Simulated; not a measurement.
Substrate model: C(100) 2x1 dimer surface, 2 rows of 3 dimers, 6 layers, bottom layer H-capped and fixed; cell 10.1 x 7.5 Å; about 4 Å thick over the host's atoms, 24 atoms held. These are PBE-D3(BJ) (plane waves to 420 eV, PAW) values and carry that method's errors. k mesh 1 x 2 x 1. The slab states were run without spin polarisation. Results hold for this slab, coverage and mesh. Electronic energies at 0 K: ends relaxed, saddle points by climbing-image NEB or a search from the band's top, no zero-point energy. The program's default check of the saddle order raised no doubt, which doesn't prove first order. The ends were relaxed from one prepared geometry each.

The reaction: HF dissociates at its F-H bond, F on C and H on C (intradimer). Bonds to break: F(a0)-H(a1). Bonds to form or keep: C(56)-F(a0), C(57)-H(a1).

Relaxed start, atoms near the reaction:

```csv
atom,x (Å),y (Å),z (Å)
C(1),2.578,0.629,6.278
C(2),10.774,1.886,5.582
C(3),3.059,1.887,5.585
C(5),4.400,1.887,4.721
C(7),4.401,0.629,3.731
C(14),11.247,3.144,6.285
C(15),2.574,3.144,6.273
C(16),10.774,4.401,5.582
C(17),3.059,4.401,5.585
C(19),4.400,4.401,4.721
C(21),4.400,3.144,3.730
C(29),2.578,5.659,6.278
C(35),4.401,5.659,3.731
C(42),6.221,0.629,6.273
C(43),7.609,0.630,6.280
C(44),5.742,1.887,5.580
C(45),8.096,1.885,5.583
C(46),6.912,1.888,4.565
C(47),9.434,1.886,4.719
C(48),6.918,0.629,3.764
C(49),9.432,0.628,3.730
C(56),6.205,3.144,6.305
C(57),7.603,3.144,6.245
C(58),5.742,4.401,5.580
C(59),8.096,4.403,5.584
C(60),6.912,4.400,4.565
C(61),9.434,4.402,4.720
C(62),6.915,3.144,3.763
C(63),9.432,3.144,3.730
C(64),5.732,3.144,2.830
C(65),8.099,3.144,2.831
C(70),6.221,5.659,6.274
C(71),7.609,5.658,6.280
C(72),5.740,-0.629,5.583
C(73),8.091,-0.629,5.583
C(74),6.918,-0.629,4.567
C(76),6.918,5.659,3.764
C(77),9.432,5.659,3.730
F(a0),4.636,3.110,8.630
H(a1),5.379,3.125,8.030
```

### Question
What does the calculation give for this step?

### Answer
Barrier 0.62 eV forward and 3.66 eV back, reaction energy -3.04 eV (the top comes from a saddle search started at the highest image of an unfinished band).

### Question
How long are the bonds that change, at the top of the path?

### Answer
```tsv
pair	start (Å)	top (Å)	end (Å)
C(56)-F(a0)	2.81	1.97	1.38
C(57)-H(a1)	2.85	1.59	1.09
F(a0)-H(a1)	0.95	1.09	2.60
```
